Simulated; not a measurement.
The slab is alpha-Al2O3(0001), fully hydroxylated, (sqrt3 x sqrt3)R30 cell, 3 oxygen layers, lowest OH layer fixed; cell 8.3 x 8.3 Å at 120°; about 4 Å thick over its heavy atoms, 18 atoms held. The numbers are results of PBE-D3(BJ) (plane waves to 420 eV, PAW), not measurements. k mesh 1 x 1 x 1. The slab states were run without spin polarisation. Slab thickness, cell and mesh are as stated and are not converged limits. Electronic energies at 0 K: ends relaxed, saddle points by climbing-image NEB or a search from the band's top, no zero-point energy. A partial Hessian shows a single imaginary mode at the top, within the atoms moved. The ends were relaxed from one prepared geometry each; the start keeps a small imaginary mode (68i cm^-1) in its partial Hessian, so it is not a strict minimum.

Step: H2O attacks the fragment of SiH4 (twice exchanged) and H2 forms. It starts from the surface left by an earlier step (the surface fragment of SiH4 exchanges a second ligand with a neighbouring O-H group), after H2 has left. Bonds to break: Si(a0)-H(a3), O(c0)-H(c1). Bonds to form or keep: Si(a0)-O(c0), H(a3)-H(c1).

Relaxed start, atoms near the reaction:

```
atom     x (Å)   y (Å)  z (Å)
------  ------  ------  -----
O(0)    -6.384   5.370  6.229
O(1)    -1.890   2.790  6.392
O(2)    -4.075  -1.331  6.165
O(3)    -3.869   4.223  6.275
O(4)    -6.327  -0.020  6.147
O(5)    -1.568   0.046  6.135
O(6)    -1.592   5.449  6.108
O(7)    -4.071   1.250  6.155
O(8)    -6.416   2.787  6.169
Al(9)   -2.439   1.397  5.308
Al(10)  -4.801   5.489  5.363
Al(13)  -2.392   4.164  4.895
Al(14)  -4.795  -0.051  4.946
O(16)   -3.138   2.677  4.034
O(19)   -0.756   4.223  4.016
O(20)   -3.156   0.101  4.004
O(21)   -3.303   5.510  4.022
H(48)    0.344   2.096  6.320
H(50)   -3.098  -1.348  6.119
H(52)   -5.940   0.142  7.018
H(53)   -1.576   0.059  7.110
H(54)   -1.572   5.225  7.052
H(55)   -4.664   2.030  6.114
H(56)   -6.623   3.028  7.081
Si(a0)  -2.988   3.468  7.423
H(a2)   -2.271   4.421  8.345
H(a3)   -3.783   2.591  8.316
O(c0)   -2.994  -0.061  8.585
H(c1)   -3.467   0.551  7.983
H(c2)   -3.388  -0.909  8.311
```

Q: Is there a barrier, and what are it and the reaction energy?

A: Barrier 1.12 eV forward and 1.95 eV back, reaction energy -0.82 eV.

Q: How long are the bonds that change, at the top of the path?

A: 
```json
[
 {"pair": "Si(a0)-H(a3)", "start (Å)": "1.48", "top (Å)": "1.78", "end (Å)": "3.66"},
 {"pair": "Si(a0)-O(c0)", "start (Å)": "3.72", "top (Å)": "1.85", "end (Å)": "1.64"},
 {"pair": "H(a3)-H(c1)", "start (Å)": "2.09", "top (Å)": "1.12", "end (Å)": "0.76"},
 {"pair": "O(c0)-H(c1)", "start (Å)": "0.98", "top (Å)": "1.17", "end (Å)": "3.39"}
]
```
